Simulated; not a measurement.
**Effect of pressure 4.5 GPa on TaS2**

Consider TaS$_{2}$ in the CdI2 type structure (space group P-3m1, No. 164; a = 3.366 Å, c = 5.954 Å; layered, stacked along the Cartesian z axis).

It is then changed as follows: cell and atoms relaxed at a pressure of 4.5 GPa.

All numbers come from r2SCAN+rVV10, no spin-orbit coupling. Settings: 16×16×8 k-points, 0.05 eV Fermi–Dirac smearing.

The volume per atom decreases by 1.53 Å³ to 17.95 Å³ and the density grows by 0.594 g/cm³ to 7.56 g/cm³. The lattice parameter a falls by 0.0478 Å, from 3.366 Å to 3.319 Å and the c/a ratio decreases by 0.068 to 1.701. The shortest interatomic distance drops by 0.017 Å (2.467 Å → 2.450 Å) and the enthalpy H = E + PV relative to the base's energy comes out as +0.52 eV/atom. The band gap is still zero.

Load acts through the strain it causes; cell and atoms are relaxed under it. Stability against distortions was not tested. The final runs are not spin-polarised. An odd electron count without spin: TaS2.
